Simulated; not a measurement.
## GaN, response to strain

Take GaN in the wurtzite structure (space group P6_3mc, No. 186) as the base.

```
GaN
1.0
    3.15179     0.00000     0.00000
   -1.57589     2.72953     0.00000
    0.00000     0.00000     5.13834
Ga N
2 2
Direct
  0.33333   0.66667   0.00030
  0.66667   0.33333   0.50030
  0.33333   0.66667   0.37670
  0.66667   0.33333   0.87670
```

Cartesian axes are those of the cell as printed.

Strains are applied to the cell and any free atomic positions relax.

Method: LDA (plane waves to 420 eV, PAW, no SOC).

Notes on the quantities. pressure: mean of the normal stresses, compression positive; energy relative to the base: free energy F.

| change | electron mass | pressure | band gap | shortest interatomic distance | energy relative to the base |
|---|---|---|---|---|---|
| base | 0.18 mₑ along c, 0.20 mₑ across (at Γ) | 0.00 GPa | 2.13 eV | 1.927 Å | 0 meV/atom |
| tensor shear ε_xz = +1.33 % | 0.18 mₑ along z, 0.20 mₑ across (at Γ) | 0.01 GPa | 2.07 eV | 1.923 Å | +2.3 meV/atom |
| tensor shear ε_xz = +1.00 % | 0.18 mₑ along z, 0.20 mₑ across (at Γ) | 0.00 GPa | … | … | … |
| tensor shear ε_xz = +0.33 % | 0.18 mₑ along z, 0.20 mₑ across (at Γ) | 0.00 GPa | 2.12 eV | 1.926 Å | +0.1 meV/atom |
| tensor shear ε_xz = +1.67 % | 0.18 mₑ along z, 0.20 mₑ across (at Γ) | 0.01 GPa | 2.05 eV | 1.922 Å | +3.7 meV/atom |
| tensor shear ε_xz = +0.67 % | 0.18 mₑ along z, 0.20 mₑ across (at Γ) | 0.00 GPa | 2.11 eV | 1.925 Å | +0.6 meV/atom |
| tensor shear ε_xz = +2.00 % | 0.18 mₑ along z, 0.19 mₑ across (at Γ) | 0.01 GPa | 2.02 eV | 1.921 Å | +5.3 meV/atom |

Task: What belongs in the blanks?

Result: 
- tensor shear ε_xz = +1.00 %, band gap: 2.09 eV
- tensor shear ε_xz = +1.00 %, shortest interatomic distance: 1.924 Å
- tensor shear ε_xz = +1.00 %, energy relative to the base: +1.3 meV/atom

Masses are band curvatures over ±0.01 Å⁻¹ around the edge. Whether these cells are dynamically stable was not tested.

The program is a first-principles code.
